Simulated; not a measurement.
Step 2 of the relaxation of In on the Si site in alpha cristobalite, charge −1: positions (Å) and forces (eV/Å). Calculation: PBE, PAW (plane waves to 420 eV). 2×2×2 shifted k-points, no spin polarisation. The relaxation began from host sites, with small random moves.

```
96
Lattice="10.1661 0.0000 0.0000 0.0000 10.1661 0.0000 0.0000 0.0000 14.1976" Properties=species:S:1:pos:R:3:forces:R:3 pbc="T T T"
In     1.0244     4.0490     1.7338    0.5005   -1.6356    1.7115
Si     1.5195     1.4380    -0.0908   -0.4629   -0.2671    1.5596
Si     3.5966     3.5861     3.6231    0.3499   -0.2077   -1.2733
Si     4.0410     1.0414     5.3357   -0.1186    0.0269   -0.7208
O      0.4765     1.2148     5.8641    0.1481   -0.0449    0.2391
O      1.2707     0.4530     1.1981   -0.1763   -0.3992    0.1301
O      1.3330     2.8714     0.4405    1.1406   -3.2506   -5.4134
O      2.1323     3.7830     3.1766    1.8718   -0.7397    3.8882
O      3.0169     1.3174     6.5591   -0.2777   -0.0069    0.4147
O      3.8021     2.0504     4.1011    0.4563   -0.6889    0.5042
O      3.8972     4.6089     4.8120    0.7958    0.8448    1.4854
O      4.6194     3.8694     2.3668    0.2478   -0.0553   -0.3694
Si     1.0452     4.0320     8.8792   -0.0795    0.2420   -0.3251
Si     1.4923     1.4992     7.1028    0.1481   -0.1637   -0.5366
Si     3.5891     3.5845    10.6436   -0.1980    0.2460    0.4672
Si     4.0531     1.0398    12.4173   -0.2569   -0.0255   -0.2182
O      0.4664     1.1824    12.9268   -0.5051   -0.6308   -1.1549
O      1.2245     0.4817     8.3354   -0.0743   -0.2495    0.2642
O      1.3092     3.0143     7.6361   -0.0117    0.2663    0.2123
O      2.0583     3.7650    10.1118    0.1980   -0.0555    0.0739
O      3.0409     1.2752    13.6380    1.0267   -0.4987   -0.5903
O      3.7726     2.0695    11.1784    0.0946   -0.3235    0.0807
O      3.8518     4.6052    11.8877    0.0406   -0.1850   -0.3066
O      4.6024     3.8531     9.4120    0.2622    0.1059   -0.2809
Si     1.0418     9.1297     1.7792    0.5054    0.2290   -0.7571
Si     1.5215     6.6701    -0.0016   -0.6094   -1.2539   -0.1909
Si     3.5870     8.6689     3.5436   -0.0649   -0.0889    0.3070
Si     4.0451     6.1286     5.3295   -0.2800   -0.3390   -0.3169
O      0.4835     6.3070     5.8628   -0.0653    0.2434    0.2083
O      1.2845     5.7013     1.1923    1.1324    7.6630   -1.8603
O      1.3191     8.1518     0.5127   -0.0984    1.7691    0.2767
O      2.0691     8.8570     3.0106   -0.0162   -0.0795    0.1776
O      3.0181     6.3941     6.5647    0.0817    0.0813    0.1485
O      3.7705     7.1450     4.0948    0.0217    0.2630   -0.0536
O      3.8668     9.6817     4.7919   -0.0140   -0.0807    0.0470
O      4.6143     8.9408     2.3182    0.0701   -0.0487   -0.1038
Si     1.0426     9.1212     8.8770    0.2269   -0.0058   -0.0501
Si     1.4994     6.5738     7.1008   -0.1801    0.1093   -0.3328
Si     3.5950     8.6661    10.6421   -0.1880    0.0110    0.4163
Si     4.0378     6.1311    12.4128   -0.1161    0.1484    0.3426
O      0.4906     6.3570    12.9720   -1.3667   -0.1138   -1.1992
O      1.2183     5.5629     8.3388    0.0203   -0.2714    0.2103
O      1.3218     8.1049     7.6404   -0.0018   -0.0560    0.0439
O      2.0707     8.8544    10.1124   -0.1699    0.0438   -0.1676
O      2.9982     6.4504    13.5994    1.1984    0.1447   -0.4844
O      3.7796     7.1475    11.1712    0.1025   -0.0165   -0.3289
O      3.8613     9.6807    11.8826    0.1437   -0.0378   -0.2357
O      4.6101     8.9421     9.4143    0.1789    0.0556   -0.2762
Si     6.1204     4.0305     1.7732   -0.4544   -0.0552    0.8167
Si     6.5771     1.4903    -0.0019    0.0853    0.2990    0.2275
Si     8.5944     3.5369     3.5837    0.4497    2.9487   -0.0657
Si     9.1207     1.0338     5.3369    0.0214    0.7348   -0.5942
O      5.5591     1.2238     5.8712    0.4112   -0.0507    0.3678
O      6.3042     0.4797     1.2404    0.0000   -0.2720   -0.0156
O      6.3971     3.0170     0.5310   -0.0134   -0.1721   -0.2016
O      7.0945     3.7600     3.0351   -0.8172   -0.2026    0.4245
O      8.1064     1.3071     6.5700   -0.3314    0.0183    0.3421
O      8.8558     2.0895     4.1164   -0.0362   -2.7992    1.5258
O      8.9713     4.6100     4.8175   -0.7878   -0.4466    0.1503
O      9.5348     3.8853     2.4066   -5.6211   -0.5072    1.1388
Si     6.1290     4.0436     8.8708   -0.0901   -0.3159    0.2124
Si     6.5782     1.4993     7.1056    0.0794   -0.2482   -0.3678
Si     8.6698     3.5875    10.6548    0.0218    0.1534   -0.3093
Si     9.1096     1.0457    12.4143    0.3525   -0.2133    0.3737
O      5.5680     1.2261    12.9483    0.3141   -0.0196   -0.0236
O      6.3085     0.4824     8.3422   -0.0186   -0.2309    0.2028
O      6.3917     3.0156     7.6386    0.0301    0.2402    0.1230
O      7.1421     3.7664    10.1149    0.0315   -0.0051   -0.0647
O      8.1039     1.3080    13.6646   -0.0888   -0.0153   -0.1866
O      8.8530     2.0677    11.1786   -0.1208   -0.0870   -0.0615
O      8.9408     4.6079    11.8784    0.0231    0.0512    0.0636
O      9.6845     3.8611     9.4043   -0.1670   -0.0754    0.1711
Si     6.1329     9.1120     1.7743    0.0481    0.2313    0.0492
Si     6.5829     6.5764     0.0050   -0.1620   -0.4777   -0.0423
Si     8.6770     8.6711     3.5530    0.0890   -0.1687   -0.3165
Si     9.1154     6.1286     5.3290    0.4009   -0.5238   -0.6117
O      5.5605     6.3169     5.8741    0.2046    0.1224    0.0918
O      6.3028     5.5594     1.2439    0.0736    0.2634   -0.3513
O      6.4023     8.1001     0.5302   -0.0179    0.1913    0.0922
O      7.1527     8.8453     3.0145   -0.1078    0.0688   -0.0995
O      8.1035     6.4109     6.5677   -0.0673    0.1391    0.2294
O      8.8493     7.1493     4.0811    0.0079    0.0281    0.3098
O      8.9421     9.6926     4.7860   -0.0407   -0.1793    0.0505
O      9.6878     8.9507     2.3091   -0.2823   -0.0144    0.2825
Si     6.1305     9.1187     8.8789    0.0642    0.0937   -0.3455
Si     6.5844     6.5801     7.0949   -0.0640   -0.0424    0.1447
Si     8.6642     8.6675    10.6448    0.4365   -0.0955    0.4329
Si     9.1192     6.1313    12.4193    1.2757    0.2478    0.8843
O      5.5660     6.3073    12.9501    0.0733    0.0196    0.0936
O      6.3080     5.5587     8.3431    0.0753    0.3532   -0.2219
O      6.4054     8.1053     7.6326   -0.0551    0.1465    0.2566
O      7.1538     8.8505    10.1092   -0.3772    0.0394   -0.1330
O      8.1027     6.3915    13.6605   -0.1097    0.0214   -0.0973
O      8.8409     7.1432    11.1834   -0.1436    0.1870   -0.3117
O      8.9399     9.6819    11.8842   -0.2506   -0.0941   -0.2599
O      9.6855     8.9335     9.4085    0.0248    0.0402   -0.0384
```

The cell's energy here lies 4.05 eV above the relaxed end, reached after 13 steps.
